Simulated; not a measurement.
Base system: Ca in the simple cubic structure (space group Pm-3m, No. 221; a = 3.460 Å; a cell from a computed database, its experimental status unchecked).

The other end (x = 1) is Sr in the simple cubic structure (space group Pm-3m, No. 221; a hypothetical phase, not in the database extracts checked): 52.90 Å³/atom, gap zero; this end may not be an ambient phase.

Computed with plane-wave PAW DFT at the PBEsol level (unnamed code 420 eV), no spin-orbit coupling.

Base values:

| Quantity | Result |
|---|---|
| Band gap | zero |
| Shortest interatomic distance | 3.460 Å |

Modification: a fraction x = 0.25 of the Ca sites is given to Sr, ordered in a cell of 4 atoms (starting symmetry I4/mmm) and fully relaxed.

Tabulated Pauling electronegativity and covalent radius: Ca 1.00, 1.76 Å; Sr 0.95, 1.95 Å.

Starting cell:

```
CELL_PARAMETERS angstrom
     -3.53786    -3.53786     0.00000
     -3.53786     3.53786     0.00000
      3.53786     0.00000    -7.07572
ATOMIC_POSITIONS crystal
  Ca 0.00000 0.00000 0.00000
  Sr 0.50000 0.50000 0.00000
  Ca 0.25000 0.25000 0.50000
  Ca 0.75000 0.75000 0.50000
```

Problem. What happens to the mixing energy, band gap and shortest interatomic distance?

Solution. The mixing energy is +0.01 eV/atom (to 0.01 eV only: unlike meshes or grids) (against an end that may be hypothetical); the band gap stays zero; the shortest interatomic distance hardly moves (3.460 Å against 3.458 Å).

Each cell is one ordered arrangement of few atoms, which overstates ordering effects compared with a random alloy. No phonon test of stability was made. This is not the structure that Ca has at room temperature and ambient pressure.
